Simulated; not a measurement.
Start of a relaxation of (Pb,Sn)(Se,Te) alloy cell Pb3Sn5Se5Te3 (rock salt start), prepared with a machine-learned potential:

```
CELL_PARAMETERS angstrom
     -6.24138     6.24218     6.24124
      6.24141    -6.24250     6.24160
      6.24161     6.24274    -6.24156
ATOMIC_POSITIONS crystal
  Sn 0.98821 0.22934 0.73976
  Pb 0.98059 0.48869 0.49119
  Pb 0.00079 0.76225 0.25963
  Pb 0.23882 0.00074 0.75918
  Sn 0.00810 0.00906 0.00063
  Sn 0.23167 0.23197 0.47924
  Sn 0.25220 0.48935 0.24268
  Sn 0.51242 0.76998 0.75882
  Pb 0.26078 0.77010 0.01208
  Sn 0.51037 0.00027 0.49095
  Sn 0.49942 0.24250 0.24450
  Sn 0.75763 0.49992 0.73678
  Pb 0.50007 0.50158 0.02015
  Sn 0.75608 0.75836 0.50117
  Sn 0.75048 0.00928 0.26046
  Pb 0.75045 0.23765 0.00746
  Se 0.50392 0.75462 0.25680
  Se 0.50345 0.00103 0.00478
  Te 0.49947 0.24672 0.74198
  Se 0.74633 0.49846 0.25376
  Te 0.50154 0.49848 0.49460
  Te 0.75197 0.76003 0.99921
  Se 0.75060 0.99695 0.74703
  Se 0.00230 0.24639 0.24972
  Se 0.74672 0.24616 0.49860
  Te 0.00110 0.49459 0.99592
  Se 0.99418 0.75034 0.75017
  Se 0.25430 0.00737 0.25220
  Se 0.99561 0.00317 0.50011
  Se 0.24651 0.24901 0.00335
  Te 0.24596 0.49487 0.74580
  Te 0.25796 0.75076 0.50131
```

These are PBE (plane waves to 420 eV, PAW) values and carry that method's errors. Spin–orbit coupling is left out. Its k-point mesh 3×3×3, Fermi–Dirac width 0.01 eV.

Held fixed: nothing of the cell; free forces relaxed under 0.03 eV/Å.

What does it relax into, and how much energy is released?

The energy falls by 0.168 eV, and the end has space group P1.

```
CELL_PARAMETERS angstrom
     -6.25567     6.27432     6.25863
      6.25424    -6.27289     6.25578
      6.25475     6.27197    -6.25720
ATOMIC_POSITIONS crystal
  Sn 0.99387 0.23838 0.74361
  Pb 0.98784 0.49323 0.49442
  Pb 0.00001 0.75748 0.25711
  Pb 0.24338 0.00053 0.75545
  Sn 0.00507 0.00516 0.00049
  Sn 0.23616 0.23667 0.48581
  Sn 0.24936 0.49178 0.24312
  Sn 0.50862 0.76607 0.75758
  Pb 0.25746 0.76306 0.00723
  Sn 0.50681 0.00073 0.49464
  Sn 0.49963 0.24564 0.24678
  Sn 0.75703 0.49949 0.74127
  Pb 0.49964 0.50004 0.01475
  Sn 0.75408 0.75564 0.50111
  Sn 0.74975 0.00412 0.25544
  Pb 0.74967 0.24327 0.00543
  Se 0.50481 0.75442 0.25670
  Se 0.50371 0.00052 0.00385
  Te 0.50031 0.25008 0.74414
  Se 0.74626 0.49956 0.25417
  Te 0.50021 0.49995 0.49982
  Te 0.75011 0.75241 0.99709
  Se 0.75065 0.99721 0.74688
  Se 0.00256 0.24586 0.24867
  Se 0.74683 0.24636 0.49847
  Te 0.00025 0.49701 0.99664
  Se 0.99410 0.75082 0.74951
  Se 0.25313 0.00635 0.25158
  Se 0.99591 0.00269 0.49926
  Se 0.24670 0.24874 0.00304
  Te 0.25027 0.49690 0.74674
  Te 0.25579 0.74980 0.49919
```
